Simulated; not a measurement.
# A computed series for BaTiO3: response to strain

Base system: BaTiO3 in the cubic perovskite structure (space group Pm-3m, No. 221; a = 3.9699 Å).

Strains are applied to the cell and any free atomic positions relax.

Computed with PBEsol, PAW, 420 eV (no spin-orbit coupling).

```
isotropic strain (%)  pressure (GPa)
--------------------  --------------
-1.78                           11.0
-0.36                              ?
0                                0.0
3.45                           -14.6
4.28                           -17.0
```

### Question
Fit P = P₀ − Bδ + Cδ² with δ = (1 + ε)³ − 1 to the rows shown and predict the withheld row.

### Answer
Least squares on the printed values gives P₀ = 0.1 GPa, B = 185 GPa, C = 432 GPa (largest residual 0.1 GPa); this predicts 2.1 GPa, and the run gives 2.0 GPa, in agreement.

No phonon test of stability was made. All final runs are without spin polarisation. Many cubic perovskites are stable only at high temperature; tilts and polar distortions were not tested. This is not the structure that BaTiO3 has at room temperature and ambient pressure.
